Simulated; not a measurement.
Migration barriers: interstitial Al in 2H silicon carbide, charge state +3

Defect: interstitial Al in 2H silicon carbide, charge state +3. Method: PBE, PAW (plane waves to 420 eV).

Settings: 72 host sites, the relaxed PBE lattice, the Γ point alone, smearing 0.01 eV, spin-restricted, no image-charge correction. Energies are static. The host's phase is taken as given; its stability against other phases was not computed. The charge state is imposed; whether it is stable for some Fermi level was not computed. Sites that were not tried may lie lower.

Barriers and site energies: single points on a 2×2×2 k-point mesh shifted by half a step along c at the bands' geometries (they differ from the bands' own by up to 0.19 eV, and are uncertain by about as much).

| Route | Start site over the lowest site run (eV) | Hop (Å) | Forward barrier (eV) | Backward barrier (eV) | Neighbours at the start | Neighbours at the saddle | Saddle order | Forward, on the band's own sampling (eV) |
|---|---|---|---|---|---|---|---|---|
| one Al atom jumps by itself | 0.00 | 3.09 | 2.17 | 2.17 | 3 C at 1.94, 3 C at 2.44; 3 Si at 2.30, 3 Si at 2.45 Å | 2 C at 1.84, 2 C at 2.24; Si at 2.15, Si at 2.38 Å | first order | 1.98 |
| one Al atom jumps by itself | 0.55 | 2.57 | 1.62 | 1.62 | C at 1.89, 2 C at 2.08, 2 C at 2.29; 2 Si at 2.36, Si at 2.40, 2 Si at 2.45 Å | 2 C at 1.84, 2 C at 2.23; Si at 2.15, Si at 2.38 Å | first order | 1.59 |
| one Al atom jumps by itself | 0.00 | 2.52 | 2.77 | 2.77 | 3 C at 1.94, 3 C at 2.44; 3 Si at 2.30, 3 Si at 2.45 Å | 3 C at 1.87; 3 Si at 2.13 Å | inconclusive, on a symmetry element | 2.90 |

Paths come from nudged elastic bands with a climbing image. The first two rows appear to cross the same saddle (same height over the lowest site, nearly the same neighbours), so they are not independent routes.  A band can be held on a symmetry element, so unchecked saddle points there may be too high. A further band (several atoms move together, Al the farthest, 2.42 Å) gave 2.90 eV forward on its own sampling, 2.90 eV above the lowest site run, but the program raised a doubt about its electronic state, so it is not taken as a result.

The whole set of runs took around 1.6 core-hours (rough).
